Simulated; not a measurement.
**Ru on the 1x1 (100) surface of monoclinic ZrO2 (cut with top plane 2 O), one in a 1x1 cell, started at the site 'bridge O-O (span 5.2 Å)'**

Host crystal: monoclinic ZrO2, with a band gap (PBE, scalar-relativistic without spin-orbit coupling).

Calculation: PBE (plane waves to 420 eV, PAW).

Slab: 25 atoms, 9.4 Å thick at the start under the adsorbate (thin: gaps and levels are the slab's own); k 4x4x1, smearing 0.01 eV, dipole-corrected; 12 atoms held, the rest relaxed; no symmetry held; spin-polarised, ending with about 2.0 μB a cell; orders that need a larger cell were not tried, no spin-orbit, no U, no dispersion correction. At the end it is bonded to 3 O + 5 Zr. In PBE it is, or lies within 0.03 eV of, the lowest of the starts that converged.

The adsorption energy against an atom of hcp Ru is 4.15 eV. The gap of the slab on its k-mesh comes out as 0.69 eV, the highest filled level below the top vacuum level is 5.20 eV and the change of the step from the bottom to the top vacuum level, against the clean slab is -0.32 eV. The energy released by relaxation is 1.90 eV. The height of the binding atom over the mean of the host atoms within 0.3 Å of the top one is -0.265 Å, the magnetic moment of the cell is 2.00 μB and the nearest host atoms of the binding atom is O at 2.02 Å, O at 2.13 Å, O at 2.43 Å. The largest move of a host atom comes out as 0.24 Å and the note is in the relaxation the adsorbate left its starting site by 1.5 Å. The cost is around 70 core-minutes (rough).

A negative adsorption energy means that the adsorbate is more stable on the surface than in its reference.
